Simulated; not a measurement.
**TiSe2 with two functionals, isotropic strain +1.00 %**

Take TiSe₂ in the CdI2 type structure (space group P-3m1, No. 164; a = 3.480 Å, c = 5.872 Å; layered, stacked along the Cartesian z axis; relaxed with 0.1 eV smearing) as the base.

(Cell as relaxed with PBE-D3(BJ).)

Levels (PAW): PBE-D3(BJ) (420 eV, no spin-orbit coupling); r2SCAN+rVV10 (500 eV, spin-orbit coupling left out).

Each level relaxes its own structure.

```tsv
base	PBE-D3(BJ)	r2SCAN+rVV10
volume per atom	20.53 Å³	21.98 Å³
lattice parameter a	348.0 pm	354.2 pm
band gap	zero	zero
```

Perturbation: the cell is scaled by 1.0100 in all directions; the atoms relax in the strained cell.

| quantity | PBE-D3(BJ) | r2SCAN+rVV10 |
|---|---|---|
| largest internal atomic displacement | 0.025 Å | 0.026 Å |
| pressure (mean of the normal stresses, compression positive) | -1.3 GPa | -1.2 GPa |
| band gap | zero | zero |
| energy relative to the base (free energy F) | +2.6 meV/atom | +2.6 meV/atom |

The two agree on the band gap and energy relative to the base. Neither level is exact; r2SCAN+rVV10 is the comparison here, not a measurement.

Whether these cells are dynamically stable was not tested. The final runs are not spin-polarised. A zero or small gap of TiSe2 can be the functional's error rather than a property of the material.
